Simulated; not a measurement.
# ZnSiP2 with two functionals, pressure −1 GPa

Take ZnSiP2 in the chalcopyrite structure (space group I-42d, No. 122; a = 5.4187 Å, c = 10.5394 Å) as the base.

(Cell as relaxed with PBE.)

Levels (PAW): PBE (420 eV, no spin-orbit coupling); r2SCAN (500 eV, no spin-orbit coupling).

Each level relaxes its own structure.

| base | PBE | r2SCAN |
|---|---|---|
| volume per atom | 19.34 Å³ | 18.92 Å³ |
| lattice parameter a | 5.419 Å | 5.378 Å |
| band gap | 1.36 eV | 1.55 eV |

Modification: a negative pressure, −1 GPa.

```json
[
 {"quantity": "shortest interatomic distance", "PBE": "2.280 Å", "r2SCAN": "2.264 Å"},
 {"quantity": "electron mass", "PBE": "1.5 mₑ along c, 0.26 mₑ across (at Γ)", "r2SCAN": "1.4 mₑ along c, 0.25 mₑ across (at Γ)"},
 {"quantity": "band gap", "PBE": "1.38 eV", "r2SCAN": "1.58 eV"}
]
```

PBE's shortest interatomic distance lies 0.016 Å above r2SCAN's (0.7 %); PBE's band gap lies 0.20 eV below r2SCAN's. Neither level is exact; r2SCAN is the comparison here, not a measurement.

Load acts through the strain it causes; cell and atoms are relaxed under it. Effective masses come from finite differences of ±0.01 Å⁻¹. Whether these cells are dynamically stable was not tested.
